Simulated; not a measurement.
Structure of molten Al$_{40}$O$_{60}$ (periodic cell): The frame is taken from the liquid, at a set temperature of 3000 K (mean kinetic temperature of the stretch 3057 K), run with the CHGNet potential and a short-range wall. O atoms were pushed apart under 1.9 Å during the dynamics, to hinder bonds among them. The volume is set by the preparation, not predicted. It is a model cell: composition and starting density were chosen by hand, and all elements were melted together. The stretch lasted under a few ps.

```
CELL_PARAMETERS angstrom
     10.56065     0.00000     0.00000
      0.00000    10.56065     0.00000
      0.00000     0.00000    10.56065
ATOMIC_POSITIONS crystal
  Al 0.91798 0.76273 0.25501
  Al 0.60733 0.16580 0.11812
  Al 0.38455 0.27147 0.01431
  Al 0.14602 0.48300 0.27170
  Al 0.04554 0.12679 0.42296
  Al 0.95793 0.93610 0.78021
  Al 0.19120 0.77995 0.46020
  Al 0.73933 0.25022 0.37267
  Al 0.75912 0.52984 0.68355
  Al 0.41576 0.06806 0.77523
  Al 0.36915 0.63828 0.34353
  Al 0.29451 0.60587 0.62969
  Al 0.07614 0.98538 0.12144
  Al 0.77541 0.99659 0.36987
  Al 0.81241 0.34431 0.90239
  Al 0.59414 0.76955 0.19191
  Al 0.11638 0.74337 0.84122
  Al 0.59579 0.14003 0.54690
  Al 0.96615 0.70031 0.61352
  Al 0.36923 0.34872 0.74117
  Al 0.28539 0.07970 0.49653
  Al 0.65868 0.92613 0.69127
  Al 0.18884 0.76548 0.15049
  Al 0.01641 0.14452 0.88447
  Al 0.68654 0.42484 0.12754
  Al 0.56525 0.50471 0.83126
  Al 0.39789 0.52021 0.07264
  Al 0.87929 0.44348 0.43996
  Al 0.84296 0.22879 0.68445
  Al 0.06483 0.24293 0.19204
  Al 0.79456 0.91492 0.10546
  Al 0.36502 0.76346 0.86239
  Al 0.10099 0.33393 0.64090
  Al 0.79458 0.74311 0.87860
  Al 0.98225 0.56186 0.02752
  Al 0.53612 0.39881 0.47687
  Al 0.16125 0.39774 0.90730
  Al 0.40933 0.24767 0.26772
  Al 0.37405 0.97564 0.07330
  Al 0.54788 0.65105 0.54049
  O  0.75449 0.13486 0.29677
  O  0.36138 0.97403 0.89340
  O  0.79976 0.77908 0.02133
  O  0.80717 0.86438 0.76199
  O  0.98517 0.67476 0.88410
  O  0.53439 0.34576 0.88689
  O  0.30989 0.19744 0.77871
  O  0.02982 0.67797 0.14767
  O  0.25660 0.75397 0.74714
  O  0.74640 0.42706 0.29468
  O  0.75434 0.80985 0.24902
  O  0.50042 0.29652 0.60588
  O  0.22913 0.71468 0.32775
  O  0.79901 0.49974 0.00492
  O  0.20641 0.35373 0.24235
  O  0.24544 0.69232 0.98863
  O  0.56695 0.29823 0.34473
  O  0.75113 0.37542 0.75985
  O  0.58400 0.59311 0.13276
  O  0.43895 0.14367 0.08899
  O  0.09415 0.44289 0.45370
  O  0.72651 0.21355 0.55575
  O  0.08698 0.08368 0.28762
  O  0.92047 0.01653 0.45063
  O  0.18410 0.93779 0.50871
  O  0.69847 0.03612 0.08385
  O  0.40393 0.47327 0.40056
  O  0.35084 0.13562 0.36313
  O  0.57424 0.03094 0.78676
  O  0.31272 0.46324 0.91251
  O  0.98187 0.32207 0.85473
  O  0.54637 0.66717 0.33847
  O  0.48375 0.65755 0.89866
  O  0.88696 0.58396 0.55061
  O  0.67636 0.98582 0.51896
  O  0.68668 0.27477 0.06394
  O  0.69266 0.61342 0.80939
  O  0.31610 0.59018 0.18772
  O  0.95370 0.11115 0.06037
  O  0.07812 0.44187 0.02652
  O  0.96934 0.75567 0.40640
  O  0.81189 0.17508 0.83912
  O  0.67134 0.52492 0.53422
  O  0.02624 0.81272 0.72283
  O  0.37369 0.70244 0.52371
  O  0.17407 0.19132 0.51157
  O  0.24342 0.94134 0.14632
  O  0.13163 0.66081 0.56810
  O  0.95707 0.31108 0.30532
  O  0.19618 0.44513 0.72181
  O  0.04653 0.91359 0.95528
  O  0.62376 0.76839 0.61270
  O  0.94329 0.90856 0.17731
  O  0.44120 0.37344 0.13032
  O  0.42590 0.06374 0.59302
  O  0.45150 0.50908 0.66012
  O  0.49956 0.88440 0.11937
  O  0.00771 0.09478 0.70001
  O  0.20438 0.26503 0.99754
  O  0.92761 0.33322 0.58608
```

Method: PBE, scalar-relativistic without spin-orbit coupling (plane waves to 420 eV, PAW). Sampling: the zone centre alone; Fermi-Dirac width 0.1 eV; no spin polarisation.

Q: What static pressure (without the ions' kinetic part) does the frame have on this sampling and cutoff?

A: 0.65 GPa

Q: Give the DFT forces beside those of the CHGNet potential, and the mean absolute difference of the components.

A: 
| atom | Fx | Fy | Fz | Fx CHGNet | Fy CHGNet | Fz CHGNet |
|---|---|---|---|---|---|---|
| Al1 | 0.64 | 0.00 | 1.33 | 1.00 | 0.19 | 0.97 |
| Al2 | 0.26 | -7.31 | 1.16 | -0.52 | -7.41 | 1.26 |
| Al3 | -3.02 | 3.79 | -5.19 | -3.07 | 3.67 | -4.98 |
| Al4 | -1.44 | 4.72 | 4.24 | -1.63 | 4.45 | 3.44 |
| Al5 | -2.68 | -0.39 | 5.18 | -2.17 | 0.01 | 5.32 |
| Al6 | -0.37 | 4.19 | 0.60 | -0.39 | 4.15 | 1.18 |
| Al7 | -2.83 | 2.99 | 5.33 | -3.13 | 2.97 | 5.31 |
| Al8 | -0.77 | 10.97 | 4.20 | -0.99 | 11.56 | 4.72 |
| Al9 | 0.81 | -0.98 | -3.26 | 0.73 | -0.84 | -2.60 |
| Al10 | 0.36 | 0.41 | -3.41 | 0.30 | 0.91 | -2.94 |
| Al11 | 5.25 | -3.19 | 0.88 | 4.91 | -3.44 | 0.84 |
| Al12 | -1.86 | 0.04 | 1.11 | -1.90 | -0.06 | 1.37 |
| Al13 | -2.14 | 3.48 | -0.45 | -2.20 | 2.38 | -0.47 |
| Al14 | 1.91 | -2.66 | 3.86 | 1.75 | -2.50 | 3.70 |
| Al15 | 0.47 | -2.05 | 2.60 | 0.70 | -1.96 | 2.59 |
| Al16 | -0.96 | -4.15 | 1.37 | -0.60 | -3.64 | 1.07 |
| Al17 | 3.83 | 2.15 | 1.70 | 3.66 | 2.10 | 1.87 |
| Al18 | -8.41 | -3.30 | 2.40 | -7.46 | -2.92 | 1.72 |
| Al19 | 4.40 | 2.54 | -3.58 | 4.23 | 2.50 | -3.24 |
| Al20 | 2.86 | 0.89 | -0.65 | 2.34 | 0.72 | -0.36 |
| Al21 | 1.57 | -3.50 | 1.55 | 1.17 | -3.19 | 1.32 |
| Al22 | -0.66 | -2.28 | -2.64 | -0.50 | -2.20 | -2.30 |
| Al23 | 2.41 | -3.66 | -0.82 | 1.69 | -2.70 | -0.84 |
| Al24 | -2.47 | 1.97 | 1.36 | -2.21 | 1.56 | 1.02 |
| Al25 | 0.09 | 4.73 | 1.58 | 0.43 | 4.20 | 1.82 |
| Al26 | -3.00 | 1.37 | 0.90 | -2.43 | 1.48 | 0.77 |
| Al27 | 1.86 | 2.26 | -2.94 | 1.57 | 2.24 | -3.07 |
| Al28 | 3.43 | 0.52 | -0.52 | 2.82 | 0.27 | -0.33 |
| Al29 | -0.62 | -0.29 | 0.16 | -0.76 | -0.39 | 0.25 |
| Al30 | 0.45 | -0.50 | 0.46 | 0.22 | -0.58 | 0.09 |
| Al31 | 0.62 | 1.02 | -0.48 | 0.75 | 1.31 | -0.29 |
| Al32 | 1.22 | 0.15 | 3.42 | 1.04 | 0.07 | 3.18 |
| Al33 | -1.43 | -0.52 | -4.76 | -1.44 | -0.91 | -4.24 |
| Al34 | -0.22 | -3.34 | -4.61 | 0.04 | -2.99 | -4.62 |
| Al35 | -3.52 | 3.20 | -1.27 | -3.10 | 2.91 | -1.08 |
| Al36 | -1.85 | 1.97 | 1.16 | -1.43 | 1.76 | 0.59 |
| Al37 | 1.08 | -1.45 | -2.51 | 0.89 | -1.75 | -2.40 |
| Al38 | -1.34 | 3.36 | 1.64 | -0.61 | 3.05 | 1.19 |
| Al39 | 4.16 | 0.46 | -3.51 | 4.49 | 0.64 | -3.73 |
| Al40 | -0.65 | 0.58 | -2.47 | -0.24 | 0.46 | -1.90 |
| O41 | -0.55 | -8.40 | -6.77 | -0.12 | -8.04 | -6.55 |
| O42 | -1.04 | -3.28 | 3.00 | -1.25 | -3.47 | 3.36 |
| O43 | -0.87 | 0.60 | 3.37 | -0.92 | 0.57 | 3.13 |
| O44 | -1.25 | 0.66 | 0.53 | -1.21 | 0.80 | 0.49 |
| O45 | -4.45 | -4.71 | 2.24 | -4.43 | -4.72 | 2.46 |
| O46 | -2.17 | 0.85 | -0.42 | -2.49 | 0.66 | -0.45 |
| O47 | 0.35 | 1.41 | 0.51 | 0.50 | 1.61 | 0.36 |
| O48 | 0.22 | -0.84 | 0.94 | 0.21 | -0.58 | 0.66 |
| O49 | 0.36 | -1.58 | -0.91 | 0.47 | -1.65 | -0.89 |
| O50 | 1.62 | -0.58 | 1.75 | 1.66 | -1.00 | 1.12 |
| O51 | -1.92 | 1.90 | 0.62 | -2.02 | 1.38 | 0.65 |
| O52 | 0.15 | -1.11 | -0.59 | 0.11 | -1.35 | -0.44 |
| O53 | -1.99 | 1.71 | -4.14 | -1.65 | 1.39 | -4.56 |
| O54 | 2.14 | -2.13 | 0.61 | 1.93 | -2.20 | 0.45 |
| O55 | 2.00 | -7.79 | -2.56 | 2.31 | -7.37 | -2.40 |
| O56 | -1.61 | 3.48 | -0.40 | -1.69 | 3.38 | -0.31 |
| O57 | -0.11 | -2.95 | -0.25 | -0.36 | -2.65 | 0.06 |
| O58 | -0.91 | 3.35 | -2.95 | -1.03 | 3.53 | -3.23 |
| O59 | -0.24 | -1.78 | -1.81 | -0.26 | -1.27 | -1.60 |
| O60 | 0.84 | -2.56 | 2.39 | 0.97 | -2.77 | 2.61 |
| O61 | -0.76 | 1.35 | -1.73 | -0.80 | 1.38 | -0.64 |
| O62 | 4.63 | 3.41 | -1.74 | 4.58 | 2.95 | -1.32 |
| O63 | 2.36 | 0.22 | -8.72 | 2.36 | 0.26 | -8.64 |
| O64 | -0.48 | 1.21 | -0.02 | -0.93 | 1.03 | -0.28 |
| O65 | 1.43 | 0.42 | -1.06 | 1.66 | 0.08 | -1.10 |
| O66 | -1.26 | -0.14 | 0.01 | -1.55 | -0.31 | 0.40 |
| O67 | -0.14 | 0.36 | 0.72 | -0.39 | 0.30 | 0.61 |
| O68 | 1.72 | 0.17 | -2.81 | 1.72 | 0.43 | -2.92 |
| O69 | 1.77 | -0.58 | -0.96 | 1.62 | -0.55 | -1.34 |
| O70 | 2.29 | -0.60 | 1.37 | 2.38 | -0.73 | 0.86 |
| O71 | 3.04 | -0.12 | -0.94 | 2.96 | 0.31 | -0.80 |
| O72 | -1.67 | 2.66 | 1.06 | -1.67 | 2.42 | 1.18 |
| O73 | -0.04 | -1.16 | -0.33 | 0.01 | -1.23 | -0.38 |
| O74 | -2.63 | -2.90 | 2.16 | -2.95 | -3.40 | 1.59 |
| O75 | -0.75 | 1.00 | -0.47 | -0.71 | 0.84 | -0.47 |
| O76 | 3.78 | 6.28 | -2.23 | 3.82 | 6.45 | -2.37 |
| O77 | 2.33 | 0.84 | -0.34 | 2.21 | 0.61 | -0.42 |
| O78 | -2.13 | 0.09 | 0.65 | -2.14 | 0.42 | 1.12 |
| O79 | 4.08 | 2.31 | -0.83 | 4.24 | 2.22 | -0.54 |
| O80 | -1.95 | 1.86 | 4.66 | -2.08 | 2.27 | 4.51 |
| O81 | 0.76 | -0.15 | 0.93 | 0.90 | 0.03 | 0.93 |
| O82 | 0.86 | -1.22 | 0.62 | 1.01 | -1.11 | 0.51 |
| O83 | -2.11 | -2.07 | 0.04 | -1.98 | -1.85 | 0.11 |
| O84 | 0.82 | -1.61 | -3.53 | 0.68 | -1.71 | -3.55 |
| O85 | 0.25 | 0.07 | -1.57 | 0.24 | 0.09 | -1.76 |
| O86 | -3.47 | 3.55 | 2.50 | -3.58 | 3.28 | 2.40 |
| O87 | -4.98 | -2.65 | 1.27 | -4.75 | -2.42 | 1.29 |
| O88 | 1.02 | -0.47 | 0.67 | 1.21 | -0.65 | 0.45 |
| O89 | -0.51 | -0.48 | 0.68 | -0.49 | -0.67 | 0.72 |
| O90 | 0.27 | -1.47 | -0.49 | 0.63 | -0.96 | -0.57 |
| O91 | 0.70 | 0.54 | -2.78 | 1.02 | 0.47 | -2.82 |
| O92 | 0.48 | 1.94 | 2.29 | 0.36 | 1.77 | 2.01 |
| O93 | 0.90 | -0.72 | 1.33 | 0.49 | -0.90 | 1.52 |
| O94 | 0.43 | -2.25 | 1.72 | 0.27 | -2.24 | 1.63 |
| O95 | 0.19 | -0.37 | 0.61 | 0.57 | -0.47 | 0.46 |
| O96 | -1.21 | 1.43 | 2.11 | -1.42 | 1.51 | 1.97 |
| O97 | -0.02 | -1.19 | 0.92 | -0.15 | -0.71 | 0.75 |
| O98 | -0.81 | -0.61 | 3.46 | -1.10 | -0.68 | 3.36 |
| O99 | 1.29 | -3.59 | 0.77 | 1.49 | -3.32 | 0.78 |
| O100 | 1.56 | 0.20 | -0.24 | 1.59 | 0.45 | -0.35 |
(forces in eV/Å)
Mean absolute difference 0.226 eV/Å against an r.m.s. DFT component of 2.49 eV/Å.
